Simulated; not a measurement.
Consider TiS2 in the CdI2 type structure (space group P-3m1, No. 164; a = 3.4100 Å, c = 5.7407 Å; layered, stacked along the Cartesian z axis).

It is then changed as follows: every lattice vector is stretched by 1.86 %; the atoms relax in the strained cell.

Levels (PAW): r2SCAN+rVV10 (500 eV, scalar-relativistic without spin-orbit coupling); HSE06+SOC (420 eV, spin-orbit coupling included).

The geometry is relaxed with r2SCAN+rVV10.

r2SCAN+rVV10 band gap: 0.36 eV
r2SCAN+rVV10 valence-band top at Γ: 0.00, 0.00, -0.08 eV

**Question.** What does HSE06+SOC give at this geometry for the band gap and valence-band top at Γ?

**Answer.** The band gap rises by 0.48 eV to 0.84 eV; the valence-band top at Γ (three highest Kramers pairs, from the VBM) goes from 0.00, 0.00, -0.08 eV to 0.00, -0.06, -0.21 eV.

Single points use the geometry relaxed with r2SCAN+rVV10. HSE06 gaps are upper bounds (no full band path). The spin-orbit shifts are approximate. Stability against distortions was not tested. The runs without spin-orbit coupling are not spin-polarised. A zero or small gap of TiS2 can be the functional's error rather than a property of the material.
